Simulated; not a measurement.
Consider a periodic stack without vacuum, fcc Al (1 1 1) on alpha Ga2O3 (0 0 1) (film strained to the substrate, started from cuts of the bulks and a machine-learned relaxation): substrate slab Ga12O18, film Al12, surface cells [[1, 0], [0, 1]] and [[1, -2], [1, 1]], film strained by +2.2 and +2.2 %, outermost planes Ga/Ga and Al/Al as cut, which need not be the usual terminations and can put a slab off its formula. Its start:

```yaml
crystal:
  lattice:
    - [5.05783, 0.00000, -0.01513]
    - [-2.52892, 4.38021, 0.00925]
    - [2.03354, 0.01001, 23.58346]
  atoms:
    - { symbol: Ga, position: [0.91340, 0.01195, 0.22935] }
    - { symbol: Ga, position: [0.62735, 0.36039, 0.12897] }
    - { symbol: Ga, position: [0.25757, 0.67895, 0.20259] }
    - { symbol: Ga, position: [0.55008, 0.34402, 0.29864] }
    - { symbol: O, position: [0.62576, 0.01904, 0.16817] }
    - { symbol: O, position: [0.24324, 0.31266, 0.16775] }
    - { symbol: O, position: [0.53373, 0.67776, 0.26330] }
    - { symbol: O, position: [0.22992, 0.97976, 0.26458] }
    - { symbol: O, position: [0.92869, 0.37481, 0.26351] }
    - { symbol: O, position: [0.94109, 0.71547, 0.16784] }
    - { symbol: Ga, position: [0.50243, 0.33987, 0.42065] }
    - { symbol: Ga, position: [0.20526, 0.67574, 0.32462] }
    - { symbol: Ga, position: [0.84624, 0.00702, 0.39392] }
    - { symbol: Ga, position: [0.15471, 0.67955, 0.49429] }
    - { symbol: O, position: [0.22301, 0.34209, 0.35976] }
    - { symbol: O, position: [0.82663, 0.64388, 0.35871] }
    - { symbol: O, position: [0.12240, 0.00112, 0.45540] }
    - { symbol: O, position: [0.82889, 0.32488, 0.45508] }
    - { symbol: O, position: [0.52529, 0.70598, 0.45555] }
    - { symbol: O, position: [0.52587, 0.03851, 0.35996] }
    - { symbol: Ga, position: [0.30811, 0.63702, 0.03984] }
    - { symbol: Ga, position: [0.79686, 0.01583, 0.51360] }
    - { symbol: Ga, position: [0.39616, 0.30990, 0.58338] }
    - { symbol: Ga, position: [0.94832, 0.01033, 0.10967] }
    - { symbol: O, position: [0.77808, 0.69644, 0.56284] }
    - { symbol: O, position: [0.42589, 0.98869, 0.54750] }
    - { symbol: O, position: [0.93414, 0.33280, 0.07466] }
    - { symbol: O, position: [0.63098, 0.65265, 0.07577] }
    - { symbol: O, position: [0.28688, 0.01045, 0.06046] }
    - { symbol: O, position: [0.10547, 0.36588, 0.54859] }
    - { symbol: Al, position: [0.45501, 0.02234, 0.67127] }
    - { symbol: Al, position: [0.07804, 0.39483, 0.67070] }
    - { symbol: Al, position: [0.85189, 0.77775, 0.63924] }
    - { symbol: Al, position: [0.42555, 0.40359, 0.75895] }
    - { symbol: Al, position: [0.07494, 0.72345, 0.76578] }
    - { symbol: Al, position: [0.75484, 0.04424, 0.76544] }
    - { symbol: Al, position: [0.37716, 0.72840, 0.86334] }
    - { symbol: Al, position: [0.07100, 0.07103, 0.85837] }
    - { symbol: Al, position: [0.70308, 0.38047, 0.85785] }
    - { symbol: Al, position: [0.33868, 0.11478, 0.98409] }
    - { symbol: Al, position: [0.97130, 0.35447, 0.95280] }
    - { symbol: Al, position: [0.72245, 0.73120, 0.95190] }
```

The start was prepared with a machine-learned potential, and the result is one local minimum, with the in-plane cell held and forces under 0.04 eV/Å; the film can end far from its bulk form.

All values below come from PBE (plane waves to 420 eV, PAW). Spin–orbit coupling is left out; the runs are not spin-polarised; PBE gaps are too small against experiment. Its k-point mesh 6×6×1, Fermi–Dirac width 0.05 eV.

Task: Predict the relaxed interface.

Result: The interface area is 22.2 Å², the period comes out as 23.82 Å and the gaps between the outermost planes at the two interfaces is 1.60 and 1.58 Å. The Al–Ga contacts across the interfaces within 1.22 times the sum of covalent radii is 6, mean 2.76 Å and the Al–O contacts across the interfaces within 1.22 times the sum of covalent radii is 2, mean 1.87 Å.
